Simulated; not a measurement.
We look at the formation energy of Mg2Si (Fm-3m) from the elements. Reaction: Si (diamond) + 2 Mg (hcp) → Mg2Si (Fm-3m). Negative: the products are lower in energy. The value is per atom of the solid.

Mg2Si (Fm-3m), 3 atoms in the cell, k-point mesh 10×10×10 on the run's own vectors.
```xyz
3
Lattice="0.0000 3.1824 3.1824 3.1824 0.0000 3.1824 3.1824 3.1824 0.0000" Properties=species:S:1:pos:R:3 pbc="T T T"
Mg     4.7736     4.7736     4.7736
Mg     1.5912     1.5912     1.5912
Si     0.0000     0.0000     0.0000
```

Si (diamond, Fd-3m), 2 atoms in the cell, k-point mesh 10×10×10 on the run's own vectors. Conventional cell: a = b = c = 5.470 Å, α = β = γ = 90.00°.

Mg (hcp, P6₃/mmc), 2 atoms in the cell, k-point mesh 24×24×12 on the run's own vectors. Conventional cell: a = 3.195 Å, b = 3.195 Å, c = 5.197 Å, α = 90.00°, β = 90.00°, γ = 120.00°.

All numbers come from an electronic-structure code, plane waves with PAW, the program's default PAW set, cutoff 420 eV, 500 eV for r2SCAN. The structures are at rest with PBE; other levels are single points on them. HSE06 runs on coarser k-point meshes, mended by the PBE difference between the two meshes. Some cells are metallic or hold partly filled levels, where a hybrid on a coarse mesh is less sure. Neutral cells; Fermi-Dirac smearing of at most 0.10 eV in the solids, energies taken to zero width. The lattices are those relaxed with PBE, so at other levels the solids can be strained, which adds to the spread. A dispersion term (D3(BJ), or D4 for r2SCAN) was computed beside these levels and is taken off wherever the name lacks it. No zero-point or thermal terms. The state moves with the level: Mg2Si (Fm-3m) is free of partly filled levels with r2SCAN but metallic or partly filled with PBE. The state moves with the level: Mg2Si (Fm-3m) is free of partly filled levels with HSE06 but metallic or partly filled with PBE.

Task: Give the value at the level r2SCAN.

Result: -0.20 eV/atom, for Si (diamond) + 2 Mg (hcp) → Mg2Si (Fm-3m).

Task: List the value at the remaining levels and say how far they part.

Result: 
```
Method  value (eV/atom)  less r2SCAN
------  ---------------  -----------
HSE06             -0.19         0.01
```

The levels span only 0.01 eV/atom, too little to tell them apart.
